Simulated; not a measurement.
The parent structure is ZnS in the wurtzite structure (space group P6_3mc, No. 186; a = 3.845 Å, c = 6.305 Å). Axes: x lies along a and z along c of the hexagonal cell.

Level of theory: PBE, PAW, cutoff 420 eV, scalar-relativistic without spin-orbit coupling.

Strains are applied to the cell and any free atomic positions relax.

One change was made to it. Results:

```tsv
quantity	base	after
electron mass	0.16 mₑ along c, 0.18 mₑ across (at Γ)	0.16 mₑ along z, 0.18 mₑ across (at Γ)
valence-band top at Γ (three highest levels, from the VBM)	0.00, 0.00, -0.07 eV	0.00, -0.02, -0.07 eV
hole mass	–	0.17 mₑ along y, 1.7 mₑ across (at Γ)
pressure (mean of the normal stresses, compression positive)	0.00 GPa	-0.41 GPa
```

Q: What was done to the base?
(A) uniaxial strain ε_xx = +0.60 %
(B) uniaxial strain ε_xx = +1.20 %
(C) uniaxial strain ε_xx = +1.80 %
(D) uniaxial strain ε_xx = +2.40 %
(E) uniaxial strain ε_xx = +3.00 %

A: A, uniaxial strain ε_xx = +0.60 %. For comparison, the valence-band top at Γ in the other runs: uniaxial strain ε_xx = +3.00 % gives 0.00, -0.06, -0.11 eV; uniaxial strain ε_xx = +1.20 % gives 0.00, -0.05, -0.07 eV; uniaxial strain ε_xx = +1.80 % gives 0.00, -0.07, -0.07 eV; uniaxial strain ε_xx = +2.40 % gives 0.00, -0.06, -0.09 eV.

The levels and masses belong to the bands next to the band gap. Masses are band curvatures over ±0.01 Å⁻¹ around the edge. Stability against distortions was not tested.
